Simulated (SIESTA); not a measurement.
SIESTA run on AlTlF4 (P4/mmm, 6 atoms in the cell): self-consistent single point.

Method of the run: GGA PBEsol, numerical atomic orbitals TZP, PseudoDojo PBEsol standard norm-conserving potentials (rewritten from UPF to PSML) run with SIESTA.

```
AlTlF4
1.0
    3.63601     0.00000     0.00000
    0.00000     3.63601     0.00000
    0.00000     0.00000     6.30565
Al Tl F
1 1 4
Direct
  0.00000   0.00000   0.00000
  0.50000   0.50000   0.50000
  0.00000   0.00000   0.71859
  0.00000   0.00000   0.28141
  0.50000   0.00000   0.00000
  0.00000   0.50000   0.00000
```

Reference input (self-consistent single point, DFT, LDA PW92, numerical atomic orbitals TZP, PseudoDojo LDA standard norm-conserving potentials (rewritten from UPF to PSML)): XC.functional = LDA; XC.authors = PW92; potentials = PseudoDojo LDA standard; PAO.BasisSize = TZP; PAO.EnergyShift = 0.01 Ry; MeshCutoff = 300 Ry; kgrid.MonkhorstPack = 9 9 5; OccupationFunction = FD; ElectronicTemperature = 10 K; MaxSCFIterations = 150; SCF.Mixer.Method = Broyden; SCF.Mixer.Weight = 0.1. This run's input differs from it in these lines:

```diff
@@ -1,2 +1,2 @@
-# files in the folder: Al.psml Tl.psml F.psml (PseudoDojo LDA standard)
+# files in the folder: Al.psml Tl.psml F.psml (PseudoDojo PBEsol standard)
 SystemName  AlTlF4
@@ -27,4 +27,4 @@
 
-XC.functional                LDA
-XC.authors                   PW92
+XC.functional                GGA
+XC.authors                   PBEsol
 PAO.BasisSize                TZP
```

The program printed (abridged):

```
        iscf     Eharris(eV)        E_KS(eV)     FreeEng(eV)     dDmax    Ef(eV) dHmax(eV)
   scf:    1    -4399.049421    -4393.067708    -4393.067708  1.664193 -4.482481  5.344119
   scf:    2    -4394.063422    -4393.584849    -4393.584849  0.040725 -4.255680  4.374989
   scf:    3    -4394.635238    -4394.334673    -4394.334673  0.139164 -6.437898  1.031246
   scf:    4    -4394.327757    -4394.350721    -4394.350721  0.056060 -6.429602  0.696133
   scf:    5    -4394.378186    -4394.372103    -4394.372103  0.023807 -6.328202  0.223395
   [... 7 lines left out ...]
   scf:   13    -4394.375156    -4394.375156    -4394.375156  0.000019 -6.321707  0.000467
   scf:   14    -4394.375156    -4394.375156    -4394.375156  0.000014 -6.321680  0.000381
   scf:   15    -4394.375156    -4394.375156    -4394.375156  0.000012 -6.321661  0.000320
   scf:   16    -4394.375156    -4394.375156    -4394.375156  0.000010 -6.321647  0.000270
SCF Convergence by DM+H criterion
max |DM_out - DM_in|         :     0.0000097271
max |H_out - H_in|      (eV) :     0.0002697962
SCF cycle converged after 16 iterations

Using DM_out to compute the final energy and forces

siesta: E_KS(eV) =            -4394.3752

siesta: E_KS - E_eggbox =     -4394.3752

siesta: Atomic forces (eV/Ang):
     1    0.000000    0.000000   -0.000000
     2    0.000000    0.000000   -0.000000
     3   -0.000000   -0.000000   -0.318407
     4   -0.000000    0.000000    0.318407
     5   -0.000000   -0.000000    0.000000
     6   -0.000000    0.000000    0.000000
   Tot   -0.000000    0.000000    0.000000
   Max    0.318407
   Res    0.106136    sqrt( Sum f_i^2 / 3N )
   Max    0.318407    constrained

   [... lines left out ...]
siesta: FreeEng =     -4394.375156
siesta: Cell volume =         83.364279 Ang**3
siesta:           5.63261966         11.25579748  kBar
   [... lines left out ...]
             -0.242   0.943   0.516   0.542   0.001   0.002   0.001   0.000

              0.001

mulliken: Qtot =       44.000

Mulliken Atomic Populations:
Atom #   charge [q] valence [e]  Species
     1    -0.259521    3.259521  Al
     2     0.189812   12.810188  Tl
     3    -0.042251    7.042251  F
     4    -0.042251    7.042251  F
     5     0.077106    6.922894  F
     6     0.077106    6.922894  F
 Total    -0.000000
```

The run converged in 16 iterations. Against the reference run the pressure goes from -4.19 to 0.56 GPa, the largest force goes from 0.075 to 0.318 eV/Å and the gap on the mesh goes from 4.258 to 4.318 eV.

The starting cell comes from a database of computed structures (which also holds hypothetical and non-ambient phases and stackings), without a prior relaxation at this level. Spin-orbit coupling is off. Values carry the incompleteness of an atom-centred basis. The Mulliken charges (Al negative, the in-plane F positive) are an artefact of how populations of overlapping, extended orbitals are split between atoms; in this ionic fluoride Al is the cation and F the anion.

Cost on one core of a shared machine: roughly 70 s.
